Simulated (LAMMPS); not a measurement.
MD of ZrO2 (fluorite) with 30 % of Zr sites Gd and one O vacancy for every two Gd (Gd76Zr180O474), at zero pressure over temperature, 730 atoms; each row names its start and has its own random arrangement of Gd.

Computed with classical MD, Buckingham potential of Lewis and Catlow, J. Phys. C 18, 1149 (1985), first set, used with rigid ions (no shells), PPPM sums, short-range terms cut at 10 Å, modified for these runs by an r^-4 repulsive force inside the short-range force's maximum (LAMMPS).

| T (K), start | state | volume | enthalpy | first peak of g(r), O-Zr | coordination number of Gd by O |
|---|---|---|---|---|---|
| 1200, crystal | crystal with O moved off the starting sites; no diffusion seen in 100 ps | 12.570 ± 0.001 Å³/atom | -33.8923 ± 0.0008 eV/atom | 2.12 Å, height 6.5 | 7.49 (counted to 3.30 Å) |
| 1500, crystal | crystal in place, with slow hops of O within 100 ps | 12.653 ± 0.001 Å³/atom | -33.8103 ± 0.0010 eV/atom | 2.10 Å, height 5.9 | 7.59 (counted to 3.38 Å) |
| 2000, crystal | crystal in place, with slow hops of O within 100 ps | 12.789 ± 0.002 Å³/atom | -33.6722 ± 0.0008 eV/atom | 2.10 Å, height 5.4 | 7.48 (counted to 3.34 Å) |
| 2500, crystal | superionic: O diffuses in a host lattice that stays in place | 12.940 ± 0.005 Å³/atom | -33.528 ± 0.002 eV/atom | 2.10 Å, height 4.9 | 7.45 (counted to 3.34 Å) |

Caution: the potential ionic pair potential lewis1985a is fitted to static crystal properties with a polarisable anion, which is rigid here.

Caution: the random arrangement on this lattice is imposed, and need not be a phase that exists in equilibrium.

Caution: a run this short can hold a crystal over, or a liquid under, the potential's own melting point, which these runs don't give.

States go by the mean squared displacement: a species diffuses where it passes 1.5 Å², still rises and gives D over 1e-6 cm²/s; a crystal has left its structure where atoms lie 0.35 Å off their sites on average or a cubic box changes its shape by 3 %, or the axial ratios of another lie 8 % off the starting cell's, which the potential's own relaxation can also do.

Errors shown are sampling errors alone. They leave out the scatter between random arrangements, so the small, uneven changes in the coordination number of Gd from row to row are no clear effect of temperature.
